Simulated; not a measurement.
The starting structures come from a database of crystals and need not be the phases stable at ambient conditions.

Evanescent states of LiBH₄ (P6_3mc, not sure to be the ambient phase, 12 atoms a cell, 8.6 Å³ an atom) along the normal of (110)

Calculation: r2SCAN (plane waves, PAW).

The gap is the functional's own. No spin-orbit coupling. Mid-gap values are interpolated on the energy grid.

Energies count from the valence-band top; κ is the least over a 4×4 mesh across the current.

```csv
E (eV),κ (1/Å),where
0.17,0.160,off Γ
0.49,0.253,off Γ
0.82,0.304,Γ
1.16,0.342,Γ
1.49,0.370,Γ
1.81,0.392,Γ
2.15,…,Γ
2.48,…,Γ
2.81,…,Γ
3.13,…,Γ
3.46,…,Γ
3.79,…,Γ
4.12,…,Γ
4.46,…,Γ
4.79,…,Γ
5.12,…,Γ
5.45,…,Γ
5.78,0.392,off Γ
6.11,0.364,off Γ
6.43,0.325,off Γ
6.76,0.266,off Γ
7.09,0.168,off Γ
```

Problem. What belongs in the gaps?

Solution. 
- 2.15, κ (1/Å): 0.409
- 2.48, κ (1/Å): 0.422
- 2.81, κ (1/Å): 0.432
- 3.13, κ (1/Å): 0.438
- 3.46, κ (1/Å): 0.442
- 3.79, κ (1/Å): 0.443
- 4.12, κ (1/Å): 0.441
- 4.46, κ (1/Å): 0.437
- 4.79, κ (1/Å): 0.431
- 5.12, κ (1/Å): 0.423
- 5.45, κ (1/Å): 0.412
